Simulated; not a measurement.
Starting geometry of a relaxation of a model of amorphous hafnia (Hf₂₇O₅₄), as a machine-learned potential (CHGNet) left it. It is a model cell: composition and starting density were chosen by hand, and all elements were melted together.

```
HfO2
1.0
   10.27363     0.00000     0.00000
    0.00000    10.27363     0.00000
    0.00000     0.00000    10.27363
Hf O
27 54
Direct
  0.91976   0.98808   0.59516
  0.37664   0.01300   0.29903
  0.06988   0.59114   0.71873
  0.25893   0.74983   0.12163
  0.30217   0.04644   0.60125
  0.60667   0.84933   0.54189
  0.91062   0.37112   0.48341
  0.54622   0.57180   0.99755
  0.99951   0.91533   0.21664
  0.47715   0.92920   0.85923
  0.54747   0.22369   0.04833
  0.57757   0.45725   0.47301
  0.06430   0.24729   0.75490
  0.92731   0.28721   0.11552
  0.21032   0.11639   0.05021
  0.77916   0.40670   0.79630
  0.42776   0.29045   0.76513
  0.39251   0.64833   0.73098
  0.93949   0.64226   0.05317
  0.72379   0.13880   0.33510
  0.81581   0.02966   0.98025
  0.15608   0.88053   0.82589
  0.22342   0.55406   0.41945
  0.87469   0.70536   0.42391
  0.24443   0.44388   0.99473
  0.63221   0.84997   0.19241
  0.79632   0.75885   0.79335
  0.61014   0.00335   0.99181
  0.53069   0.66963   0.58459
  0.45350   0.09031   0.73776
  0.89350   0.25232   0.31373
  0.44415   0.93954   0.48618
  0.28191   0.11833   0.42798
  0.67441   0.57598   0.83491
  0.24915   0.22889   0.67962
  0.24957   0.58323   0.61145
  0.33200   0.86233   0.71823
  0.96510   0.41776   0.67587
  0.80678   0.79689   0.59176
  0.36224   0.58789   0.08151
  0.79042   0.52515   0.42313
  0.61010   0.28595   0.86229
  0.73323   0.37727   0.61699
  0.47014   0.73585   0.89717
  0.13064   0.29883   0.09260
  0.40550   0.50103   0.38660
  0.73989   0.03313   0.50022
  0.85272   0.99569   0.78822
  0.38631   0.14506   0.15153
  0.42944   0.83703   0.19734
  0.19371   0.98008   0.20763
  0.67954   0.78204   0.36809
  0.62621   0.86396   0.74254
  0.92427   0.72626   0.23306
  0.20492   0.70701   0.29971
  0.54956   0.40237   0.09448
  0.97070   0.90592   0.41310
  0.90893   0.58677   0.85550
  0.62432   0.29320   0.38125
  0.95910   0.18516   0.59253
  0.57354   0.03509   0.27176
  0.89938   0.26524   0.89551
  0.12096   0.97844   0.64383
  0.12467   0.09064   0.87169
  0.08551   0.41856   0.41512
  0.74161   0.19468   0.10503
  0.34522   0.25890   0.95020
  0.20848   0.68319   0.83831
  0.87277   0.46662   0.09884
  0.14096   0.42126   0.83299
  0.40227   0.48625   0.85100
  0.02182   0.63835   0.52847
  0.30169   0.93717   0.96843
  0.65914   0.67999   0.10633
  0.82796   0.82480   0.97504
  0.98690   0.08033   0.08628
  0.80273   0.96350   0.19086
  0.07832   0.81940   0.04314
  0.47457   0.39711   0.61838
  0.99616   0.78561   0.75332
  0.11931   0.57598   0.07296
```

All values below come from PBE, scalar-relativistic without spin-orbit coupling (plane waves to 420 eV, PAW). Sampling: the zone centre alone; Fermi-Dirac width 0.02 eV; no spin polarisation. The cell may change its shape at fixed volume.

Neighbours within Hf-Hf 3.34 Å, Hf-O 2.58 Å, O-O 1.58 Å count as bonded. Two cations that share two anions don't count as bonded, nor two that share one unless they lie closer than Hf-Hf 3.25 Å.

### Question
What does the relaxation do?

### Answer
The energy falls by 13 meV/atom in 17 steps, and the largest force component goes from 0.46 to 0.018 eV/Å. Self-consistency was reached. Stress components of up to 1.7 GPa stay. Mean coordination at one set of cut-offs (metal atoms count anions alone where O, N, F or Cl are present): Hf 6.07 to 6.19, O 3.04 to 3.09.

### Question
How do the atoms move (Å, apart from the cell's own change and a common shift)?

### Answer

```csv
atom,dx,dy,dz
O67,0.32,-0.63,-0.11
O79,-0.09,0.38,0.29
O72,-0.32,-0.37,0.00
Hf25,-0.19,0.30,-0.14
O61,-0.03,0.26,-0.26
O49,-0.19,0.22,0.20
O59,-0.16,0.00,0.31
O33,-0.29,-0.16,0.00
Hf18,0.09,-0.31,-0.07
O63,-0.08,0.28,0.15
O30,0.20,-0.03,-0.25
O71,0.01,-0.19,0.22
O68,0.02,-0.28,0.08
O62,0.00,-0.27,-0.03
Hf11,-0.04,-0.18,0.17
O44,0.01,-0.11,-0.23
Hf7,0.13,0.20,0.08
O43,-0.05,0.21,0.11
Hf13,0.05,-0.22,-0.08
Hf20,-0.09,0.21,0.04
Hf17,0.18,-0.12,0.08
Hf12,0.06,0.15,0.16
O80,0.13,-0.07,-0.17
O77,0.00,-0.09,-0.20
O69,-0.12,-0.01,-0.18
O73,0.07,-0.19,0.07
O36,-0.06,0.19,-0.08
O31,-0.09,0.19,0.02
O45,0.07,0.07,-0.18
O65,0.17,-0.11,-0.02
O70,0.02,-0.17,-0.09
O81,-0.10,0.10,0.12
O38,0.00,-0.16,0.09
O41,-0.15,0.01,-0.10
Hf6,0.04,0.16,0.05
O37,-0.11,0.12,0.06
Hf21,0.04,0.12,-0.11
O60,-0.02,0.07,-0.15
O32,0.06,0.14,-0.06
O75,0.07,-0.02,-0.14
O64,0.03,-0.12,0.09
O76,0.09,0.08,0.10
O46,0.12,0.05,0.07
O48,0.06,-0.02,-0.13
Hf19,-0.11,0.08,-0.01
O35,0.13,0.01,0.02
O42,0.11,-0.04,0.06
O50,-0.02,0.08,0.11
Hf3,0.01,-0.12,-0.01
Hf23,0.12,-0.02,0.00
O74,-0.09,0.07,0.00
O28,0.03,0.02,-0.11
Hf2,-0.08,0.06,0.05
O51,0.02,-0.10,-0.03
O34,0.02,-0.01,0.10
O52,-0.03,0.09,0.05
O56,0.01,-0.10,0.03
Hf4,-0.02,0.09,0.05
Hf24,-0.10,0.02,-0.03
O47,0.01,0.04,-0.09
Hf16,0.02,-0.05,0.08
Hf22,-0.04,-0.03,0.09
O78,-0.03,0.07,-0.07
Hf14,0.03,0.03,0.08
O66,0.09,0.03,0.01
O29,0.06,0.07,0.00
Hf1,0.03,0.04,-0.07
O40,-0.02,0.08,0.01
O53,0.06,0.05,-0.03
O54,-0.06,-0.06,-0.01
O55,-0.06,0.01,0.05
Hf10,0.00,-0.02,-0.07
O58,0.03,-0.06,-0.03
Hf26,-0.05,0.02,0.05
Hf8,-0.02,-0.04,0.05
O57,-0.01,-0.01,-0.07
Hf27,0.05,0.00,-0.05
Hf5,0.02,0.04,-0.01
Hf9,-0.04,0.00,-0.01
O39,0.02,0.00,-0.03
Hf15,0.03,-0.01,0.02
```
